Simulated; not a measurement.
A geometry from early in the relaxation of a constructed model of the (110) surface of bcc Fe, ferromagnetic, a layer of Mn in place of the second plane (bottom of the slab: a bare face, its two planes held).

```xyz
6
Lattice="2.4515 0.0000 0.0000 -0.8172 2.3113 0.0000 0.0000 0.0000 26.5000" Properties=species:S:1:pos:R:3 pbc="T T T"
Fe     0.8172     1.1556     8.2040
Fe     0.0000     0.0000    10.2056
Fe     0.8172     1.1556    12.2179
Fe     0.0000     0.0000    14.2172
Mn     0.8172     1.1556    16.2211
Fe     0.0000     0.0000    18.2216
```

Slab: 6 atoms, 10.1 Å thick at the start (thin: gaps and levels are the slab's own); k 16x16x1, smearing 0.1 eV, dipole-corrected; one frame; held to the start's symmetry, so lower structures may exist; spin-polarised, no spin-orbit, no U.

Which of the free atoms feel forces over three tenths of the largest in PBE, and what are they? Held atoms (counted from 1): 1, 2.



```csv
atom,Fx (eV/Å),Fy,Fz
Fe6,0.00,0.00,-0.23
Fe4,0.00,0.00,0.17
```
